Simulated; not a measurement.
The parent structure is a 10-atom supercell of CsPbCl₃ in the cubic perovskite structure (space group Pm-3m, No. 221) at its relaxed geometry.

```
CsPbCl3
1.0
    5.61876    -5.61876     0.00000
    0.00000     5.61876    -5.61876
    0.00000     5.61876     5.61876
Cs Pb Cl
2 2 6
Cartesian
  0.00000   0.00000   0.00000
  0.00000   5.61876   0.00000
  2.80938   2.80938   2.80938
  2.80938   2.80938  -2.80938
  0.00000   2.80938   2.80938
  0.00000   2.80938  -2.80938
  2.80938   2.80938   0.00000
  2.80938   8.42813   0.00000
  2.80938   0.00000   2.80938
  2.80938   5.61876   2.80938
```

Level of theory: PBEsol, no spin-orbit coupling, earlier PAW set.

One neutral defect a cell, atoms relaxed at fixed cell.

One change was made to it. Results:

The largest displacement of a host atom from its site in the perfect cell comes out as 2.28 Å; the pressure goes from zero to 0.7 GPa.

Q: Which of these changes matches the shifts?
(A) Li interstitial (started 2.39 Å from the nearest host atom), symmetric start
(B) Pb on a Cs site (antisite), symmetric start
(C) Pb vacancy
(D) Pb on a Cl site (antisite)

A: D, Pb on a Cl site (antisite). For comparison, the largest displacement of a host atom from its site in the perfect cell in the other runs: Pb vacancy gives 0.58 Å; Li interstitial (started 2.39 Å from the nearest host atom), symmetric start gives 1.10 Å; Pb on a Cs site (antisite), symmetric start gives 0.00 Å.

The magnetic state is the one reached from the starting moments; the real material's order can differ, and small cells can't hold many antiferromagnetic ones. In so small a cell the defect repeats every few ångströms: this is an ordered compound, not a dilute defect. A case with no gap was solved on a k-mesh chosen for an insulator, which is coarse for it. Defects with a symmetric start kept the site's symmetry and may sit on a saddle; the others started slightly shaken. Starting moments died away, wholly or in part, for Pb vacancy and Li interstitial (started 2.39 Å from the nearest host atom); another magnetic solution may exist. Many cubic perovskites are stable only at high temperature; tilts and polar distortions were not tested. This is not the structure that CsPbCl3 has at room temperature and ambient pressure.
